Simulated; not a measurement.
Results of r²SCANh (plane waves, PAW) for zinc-blende ZnO (metastable phase).

Numerical settings: plane-wave cutoff 520 eV, 8×8×8 k mesh, Fermi–Dirac smearing 0.01 eV, scalar-relativistic PAW data made under PBE.

Energies at three volumes about the minimum:

```json
[
 {"V (Å³/atom)": "11.430", "E − E_lowest (meV/atom)": "3.48"},
 {"V (Å³/atom)": "11.821", "E − E_lowest (meV/atom)": "0.00"},
 {"V (Å³/atom)": "12.016", "E − E_lowest (meV/atom)": "2.90"}
]
```

Fit a parabola by hand: where is the minimum, what lattice constant follows, and what is the bulk modulus?

Slopes: (0.00 − 3.48)/(11.821 − 11.430) = -8.900 and (2.90 − 0.00)/(12.016 − 11.821) = 14.872 meV/Å³. Curvature E″ = 2 × (14.872 − (-8.900))/(12.016 − 11.430) = 81.133 meV/Å⁶. From the middle of the first interval, the slope vanishes at V0 = 11.6255 − (-8.900)/81.133 = 11.735 Å³/atom. B = V0 E″ = 11.735 × 81.133 meV/Å³ × 0.1602 GPa per meV/Å³ = 153 GPa. With 8 atoms in the cube, a = (8 × 11.735)^(1/3) = 4.545 Å. The full Birch–Murnaghan fit to all volumes gives V0 = 11.728 Å³/atom and B0 = 154 GPa.

Note: the relaxation could not lower the start's symmetry, so the cell can be a saddle point above a distorted one.
